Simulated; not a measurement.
A user runs the unnamed code on Te3Se (P6_3/mmc, 8 atoms in the cell) and asks whether the run is sound. The aim is a self-consistent single point with DFT, PBEsol, plane waves, PAW files made with PBE.

The input file:

Unnamed-code input:
```yaml
# Te3Se
crystal:
  lattice:
    - [7.86009000, 0.00000000, 0.00000000]
    - [-3.93004500, 6.80703800, 0.00000000]
    - [0.00000000, 0.00000000, 4.30216000]
  atoms:
    - { symbol: Te, position: [0.34253000, 0.17126500, 0.75000000] }
    - { symbol: Te, position: [0.65747000, 0.82873500, 0.25000000] }
    - { symbol: Te, position: [0.17126500, 0.34253000, 0.25000000] }
    - { symbol: Te, position: [0.82873500, 0.65747000, 0.75000000] }
    - { symbol: Te, position: [0.82873500, 0.17126500, 0.75000000] }
    - { symbol: Te, position: [0.17126500, 0.82873500, 0.25000000] }
    - { symbol: Se, position: [0.66666700, 0.33333300, 0.25000000] }
    - { symbol: Se, position: [0.33333300, 0.66666700, 0.75000000] }
basis:
  ecutrho_ratio: 2
kpoints:
  mp_grid:
    grid: [4, 4, 5]
hamiltonian:
  xc: pbesol
  pseudopotentials:
    paw: { folder: ./paw }
    kind: paw
scf:
  occupations:
    method: cold
    width: 0.1
output:
  forces: true
  eigenvalues: true
  stress: true
```

The program printed (abridged):

```
   [... lines left out ...]
Pseudopotential: Se, paw, valence charge 16
Crystal: 8 atoms, lattice volume = 230.182 Å³
Basis set: ecut = 420 eV, 4449 PW (Γ), exchange–correlation on 96×96×60 points (8 copies of the dense FFT grid, shifted against one another)
Bands: 77, of which v1, the nominal top of the filled ones, is band 64 counted from 1 (63 counted from 0)
Symmetry: 24 space group operations
Space group: P63/mmc (ITA 194), of the structure as read, at distance tolerance 6.1e-5 Å
k-points: 12 of 80
PAW frozen core: Te, regenerated for the run's functional, and the local potential with it
PAW frozen core: Se, regenerated for the run's functional, and the local potential with it
Initial density: superposition of atomic densities (chi_scale 0.1, normalization cell, long waves kept (reshape's long-wave potential 0.13 eV rms))
Initial wavefunctions: pseudopotential atomic-orbital guess
Eigensolver: davidson
Functional: x = pbesol(κ = 0.804, μ = 0.12345679012345678), c = pbesol(β = 0.046)
SCF iter   1: F=—  HF=-52258.520894 eV  |F-HF|=—  |Δ(HF+E_count)|=         —  Δρ=3.50e-2  dr2=1.11e1  ethr=3.10e-3  ⟨swp⟩=9.7  Hψ=4079  notcnv=0  defer=6
all-band conjugate gradients solve this SCF's bands
preconditioner: auto → LDOS
SCF iter   2: F=—  HF=-52256.909852 eV  |F-HF|=—  |Δ(HF+E_count)|=    1.61e0  S|Δr|=    0.00e0  Δρ=1.41e-2  dr2=6.70e-1  ethr=3.10e-3  ⟨swp⟩=4.0  Hψ=2113  notcnv=0  defer=61
   [... lines left out ...]
SCF iter   6: F=—  HF=-52256.739813 eV  |F-HF|=—  |Δ(HF+E_count)|=   2.70e-4  S|Δr|=    0.00e0  Δρ=5.00e-5  dr2=1.64e-5  ethr=1.07e-6  ⟨swp⟩=3.0  Hψ=1608  notcnv=0  defer=61
SCF iter   7: F=—  HF=-52256.739810 eV  |F-HF|=—  |Δ(HF+E_count)|=   2.47e-6  S|Δr|=    0.00e0  Δρ=1.56e-5  dr2=1.25e-6  ethr=1.28e-8  ⟨swp⟩=2.0  Hψ=1682  notcnv=0  defer=61
SCF iter   8: F=-52256.739810 eV  HF=-52256.739810 eV  |F-HF|=6.05e-8  |Δ(HF+E_count)|=   7.25e-7  S|Δr|=    0.00e0  Δρ=4.84e-6  dr2=9.26e-8  ethr=7.81e-11  ⟨swp⟩=15.0  Hψ=5659  notcnv=0
SCF 1 converged in 8 iterations: F = -52256.739810 eV  dr2 = 9.26e-8
Stability not checked (fill_not_monotonic)
Free energy (F): -52256.739810 eV
Internal energy: -52256.731196 eV  (E = F + TS)
E sigma→0 (E₀):  -52256.736938 eV
Entropy (-TS):   -0.008614 eV (-1.077 meV/atom)
Fermi energy:    9.722848 eV
--- Forces (eV/Å), atoms counted from 1 ---
  atom   1  Te     0.04240666     0.02448350     0.00000000
  atom   2  Te    -0.04240666    -0.02448350     0.00000000
  atom   3  Te    -0.00000000     0.04896699     0.00000000
   [... lines left out ...]
  P = ⅓ Tr σ = -2.6430 GPa (-26.430 kbar)
  The stress holds the Pulay correction, which leaves out the density cutoff's part. Without it, at fixed plane waves, as pw.x and ABINIT print it …
settings of this run that can trade accuracy for cost: basis.ecutrho_ratio < 4. Do not mix this run's numbers with those of runs without the same settings …
```

Q: Can these results be used? Check the input.

A: The run is not sound. The fault is a density cutoff or grid that is too coarse. The charge density holds wave vectors up to twice those of the orbitals (four times the energy cutoff), and augmentation charges need more still. To fix it, restore the density cutoff. The run converged in 8 iterations without an error; against the sound input the free energy goes down by 7.5 meV/atom, the pressure goes from -2.90 to -2.64 GPa and the largest force stays at 0.049 eV/Å. The full log also holds (shortened here): “WARN basis.ecutrho_ratio = 2 (ecutrho = 840 eV) is below the records' recommended cutoff”. At a fixed set of plane waves, without the program's Pulay estimate, the pressure is -2.67 GPa against -2.93 GPa.

An input that runs soundly differs in these lines (not the only fix; some lines may just follow from the change or write a value another way):
```diff
-basis:
-  ecutrho_ratio: 2
```

With that input, the run converged in 10 iterations: free energy E − TS (on the zero of these files) -52256.6796 eV; Fermi level (on the code's own zero) 9.72 eV; pressure -2.90 GPa; largest force (vector length) 0.049 eV/Å (DFT, PBEsol, plane waves, PAW files made with PBE).

On the sound input: the starting cell comes from a database of computed structures (which also holds hypothetical and non-ambient phases and stackings), without a prior relaxation at this level. Spin-orbit coupling is off. The unnamed code's pressure includes its estimate of the finite-basis (Pulay) stress. The run gives no clean gap (levels at the Fermi energy touch, overlap or are partly filled at this smearing), which alone does not show that the compound is a metal.
